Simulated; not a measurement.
Functionals compared on a constructed model of the (100) surface of fcc Cu, a pseudomorphic layer of Ti in the host's stacking (bottom of the slab: a bare face, its two planes held), in the program (plane waves, PAW). The structure was relaxed with PBE; the other rows are single points on it. Cutoff 420 eV (500 eV for r2SCAN).

Set-up: 7 atoms, 11.5 Å thick at the start; mesh 15x15x1; 0.1 eV smearing; dipole correction on; 2 atoms held, the rest relaxed; held to the start's symmetry, so lower structures may exist; no spin, no spin-orbit, no U. It is one candidate, not shown to be the stable structure of the face. These notes are the PBE run's.

```tsv
functional	work function of the top face (eV)	rough cost of the single point
PBE	4.52	–
RPBE	4.37	very roughly 70 core-seconds
r2SCAN	[?]	about 2.0 core-minutes (a rough figure)
```

Problem. Fill in the missing entries.

Solution. 
- r2SCAN, work function of the top face (eV): 4.55

The program is a quantum-chemistry and plane-wave code.
